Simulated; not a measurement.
# Li2Se, response to strain

Take Li2Se in the anti-fluorite structure (space group Fm-3m, No. 225; a = 6.006 Å) as the base. Axes: x, y, z lie along the cube axes.

Strains are applied to the cell and any free atomic positions relax; under biaxial strain the out-of-plane vector relaxes too.

The values are results of Kohn–Sham DFT with the PBE functional, run with PAW and 420 eV plane waves, no spin-orbit coupling, not measurements.

Notes on the quantities. energy relative to the base: free energy F.

| biaxial strain, plane normal [001], relaxed out of plane (%) | energy relative to the base (meV/atom) |
|---|---|
| -3 | 8.0 |
| -2.5 | 5.5 |
| -2 | 3.5 |
| -1.5 | 1.9 |
| -1 | 0.9 |
| -0.5 | ? |
| 0 | 0.0 |

Problem. Fit ΔE = Aε² + Bε³ (ε in %) to the rows shown and predict the withheld row.

Solution. Least squares on the printed values gives A = 0.837 and B = -0.017 meV/atom (largest residual 0.0 meV/atom); this predicts 0.2 meV/atom, and the run gives 0.2 meV/atom, in agreement.

Whether these cells are dynamically stable was not tested.
